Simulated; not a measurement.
Generalised stacking-fault line: InAs (zinc blende), {100} plane, cut in the gap of 1.55 Å between As and In layers, slip along 1/2<110> (one of the two unlike <110> directions of this polar plane)

Level of theory: PBE (plane waves to 420 eV, PAW).

One fault in a tilted periodic cell of 12 layers (18.560 Å high, held); atoms relax along the normal alone, which with the held height raises the peaks somewhat. Slip vector 4.375 Å long. k-points: Γ-centred 6×6×2 mesh; occupations: Fermi-Dirac, 0.050 eV; spin polarisation not allowed. Scalar-relativistic, no spin-orbit coupling.

(fraction of slip, γ (mJ/m²)): (0.000, 0); (0.083, 51); (0.167, 207); (0.250, 468); (0.333, 823); (0.417, 1186); (0.500, 1335); (0.583, 1186); (0.667, 824); (0.750, 468); (0.833, 207); (0.917, 51)

The highest fault energy on the line is 1340 mJ/m² at 0.50 of the slip, the inner minima (faults that can rest on this line) comes out as none on the points computed and the steepest rise (ideal shear stress of rigid slip, from neighbouring points) is 9.9 GPa. The pressure of the held cell at the peak is -0.82 GPa.
